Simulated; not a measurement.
**Ladder of methods for the magnetic moment of L1₀ (CuAu-type) FePt**

Reference value: 2.8 μB (measured, temperature not stated, Fe site; as tabulated in Paudyal et al. (2004), arXiv:cond-mat/0312215).

```json
[
 {"level (code)": "LDA", "value (μB)": "2.75", "cell (Å³/atom)": "13.02", "difference (μB)": "-0.05"},
 {"level (code)": "PBE", "value (μB)": "2.98", "cell (Å³/atom)": "14.02", "difference (μB)": "+0.18"},
 {"level (code)": "revPBE", "value (μB)": "3.04", "cell (Å³/atom)": "14.28", "difference (μB)": "+0.24"},
 {"level (code)": "rVV10", "value (μB)": "2.94", "cell (Å³/atom)": "14.31", "difference (μB)": "+0.14"},
 {"level (code)": "r²SCAN", "value (μB)": "3.29", "cell (Å³/atom)": "13.91", "difference (μB)": "+0.49"},
 {"level (code)": "B3LYP (VWN-RPA form)", "value (μB)": "3.43", "cell (Å³/atom)": "14.72", "difference (μB)": "+0.63"},
 {"level (code)": "HSE06-D3(BJ)", "value (μB)": "3.47", "cell (Å³/atom)": "13.63", "difference (μB)": "+0.67"},
 {"level (code)": "LC-ωPBE", "value (μB)": "3.42", "cell (Å³/atom)": "13.60", "difference (μB)": "+0.62"},
 {"level (code)": "r²SCANh", "value (μB)": "3.43", "cell (Å³/atom)": "13.95", "difference (μB)": "+0.63"}
]
```

Once the reference is moved by up to 0.10 μB (a margin picked here for doubts on the reference and the settings, and for temperature and zero-point motion) and values within 0.02 μB count as equal, the nearest can be LDA (-0.05 μB) or rVV10 (+0.14 μB). Farthest off among them: HSE06-D3(BJ) (+0.67 μB).

Computed moments are spin moments: for ferromagnetic elements the cell's total per atom, else within a sphere about the site; measured ones can hold an orbital part. Other magnetic orders were not compared. Spin-polarised runs: LDA (parallel moments), PBE (parallel moments), revPBE (parallel moments), rVV10 (parallel moments), r²SCAN (parallel moments), B3LYP (VWN-RPA form) (parallel moments), HSE06-D3(BJ) (parallel moments), LC-ωPBE (parallel moments), r²SCANh (parallel moments). Density-functional levels without +SOC have no spin–orbit coupling. Each level is taken at its own relaxed cell. Cutoffs and k meshes differ between the levels. The program's density-functional and Hartree–Fock values are scalar-relativistic unless marked +SOC, with PAW data made under PBE.

Differences are worked out from the printed values.

The program is a code for electronic structure.
